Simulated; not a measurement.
Cost and result by functional for the adsorption energy of F on the 1x1 (111) surface of ScAl3 (cut with top plane 3 Al + Sc), one in a 1x1 cell, started at the site 'hollow Al-Al-Sc over Al at depth 4.9 Å', in the program (plane waves, PAW). Single points on the PBE structure, on one kind of machine; costs are rough ratios of the slab run's core time (references not counted) to the cheapest single point. r2SCAN's cost holds its higher cutoff (500 against 420 eV). Differences are taken against r2SCAN for comparison alone: no measured value is at hand, so the table doesn't rank accuracy.

Host crystal: ScAl3, a metal or without a clear band gap (PBE).

Slab: 17 atoms, 7.4 Å thick at the start under the adsorbate (thin: gaps and levels are the slab's own); k 6x6x1, smearing 0.1 eV, dipole-corrected; 8 atoms held, the rest relaxed; held to the start's symmetry, so lower structures may exist; no spin, no spin-orbit, no U, no dispersion correction. At the end F sits in the hollow, bonded to two Al (2.08 Å) and one Sc (2.17 Å). In PBE it is, or lies within 0.03 eV of, the lowest of the starts that converged. These notes are the PBE run's. Adsorption energies are against ½ F2(g). A negative adsorption energy means that the adsorbate is more stable on the surface than in its reference.

```csv
functional,relative cost,adsorption energy (eV),less r2SCAN (eV)
RPBE,1,-3.97,0.51
r2SCAN,2,-4.47,0.00
PBE (the relaxed run's value),–,-4.18,0.29
```

The values span 0.51 eV, while the single points' costs differ by a factor of roughly 2. Differences are of unrounded values.

The program is an electronic-structure code.
